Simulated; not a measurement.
# A computed series for Ti3Al: response to strain

The reference is Ti₃Al (space group P6_3/mmc, No. 194).

```
CELL_PARAMETERS angstrom
      5.75530     0.00000     0.00000
     -2.87765     4.98424     0.00000
      0.00000     0.00000     4.65460
ATOMIC_POSITIONS crystal
  Ti 0.83025 0.66050 0.25000
  Ti 0.16975 0.83025 0.75000
  Ti 0.33950 0.16975 0.25000
  Ti 0.16975 0.33950 0.75000
  Ti 0.83025 0.16975 0.25000
  Ti 0.66050 0.83025 0.75000
  Al 0.33333 0.66667 0.25000
  Al 0.66667 0.33333 0.75000
```

Cartesian axes are those of the cell as printed.

Strains are applied to the cell and any free atomic positions relax; under biaxial strain the out-of-plane vector relaxes too.

Computed with PBE (plane waves to 420 eV, PAW, without spin-orbit coupling), earlier PAW set.

Candidates:
(a) uniaxial strain ε_xx = −0.43 %
(b) isotropic strain +1.40 %
(c) biaxial strain −1.70 %, plane normal [001], relaxed out of plane

Notes on the quantities. energy relative to the base: free energy F.

Task: Order them by energy relative to the base, highest first.

Result: (b) isotropic strain +1.40 % (+10 meV/atom), (c) biaxial strain −1.70 %, plane normal [001], relaxed out of plane (+7.6 meV/atom), (a) uniaxial strain ε_xx = −0.43 % (+0.2 meV/atom)

No phonon test of stability was made. The final runs are not spin-polarised.

The program is a quantum-chemistry and plane-wave code.
